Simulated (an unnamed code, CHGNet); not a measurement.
## Ladder of methods for the enthalpy of formation of fluorite CoSi2

Reference value: -0.362 ± 0.01 eV/atom (measured, 298 K, copied from a table, unchecked, no zero-point or thermal correction; as tabulated in Wang et al. (2021), doi:10.1038/s41598-021-94550-5).

| level (code) | value (eV/atom) |
|---|---|
| CHGNet 0.3.0 | -0.543 |
| LDA (unnamed code) | ? |
| PBE (unnamed code) | -0.468 |
| PBEsol (unnamed code) | -0.582 |
| PBE-D3(BJ) (unnamed code) | ? |
| rVV10 (unnamed code) | ? |
| r²SCAN (unnamed code) | -0.411 |
| HSE06 (unnamed code) | -0.359 |

Q: Complete the blanks.

A: 
- LDA (unnamed code), value (eV/atom): -0.621
- PBE-D3(BJ) (unnamed code), value (eV/atom): -0.568
- rVV10 (unnamed code), value (eV/atom): -0.353

Differences against the reference: CHGNet 0.3.0 -0.181 eV/atom, LDA -0.259 eV/atom, PBE -0.106 eV/atom, PBEsol -0.220 eV/atom, PBE-D3(BJ) -0.206 eV/atom, rVV10 +0.009 eV/atom, r²SCAN -0.049 eV/atom, HSE06 +0.003 eV/atom.

Once the reference is moved by up to 0.100 eV/atom (a margin picked here for doubts on the reference and the settings, and for temperature and zero-point motion) and values within 0.010 eV/atom count as equal, the nearest can be HSE06 (+0.003 eV/atom), rVV10 (+0.009 eV/atom), r²SCAN (-0.049 eV/atom) or PBE (-0.106 eV/atom). Of all the levels LDA (-0.259 eV/atom) misses by most. Within the reference's own bar: rVV10, HSE06.

The reference isn't brought to a static lattice, while the calculations are for one, so the differences are not the levels' errors alone.  CHGNet 0.3.0: the energies of CHGNet 0.3.0 can hold anion corrections fitted to measured formation enthalpies. HSE06: exact exchange on metals is sensitive to the k mesh and can open a false gap. Each level is taken at its own relaxed cell, except that HSE06's energy of hcp cobalt is from a run at a fixed cell. The unnamed code's density-functional and Hartree–Fock values are scalar-relativistic unless marked +SOC, with PAW data made under PBE.

Machine-learned potentials (CHGNet 0.3.0) are trained on DFT data: a solid inside that data is no test of them.

Differences are worked out from the printed values.
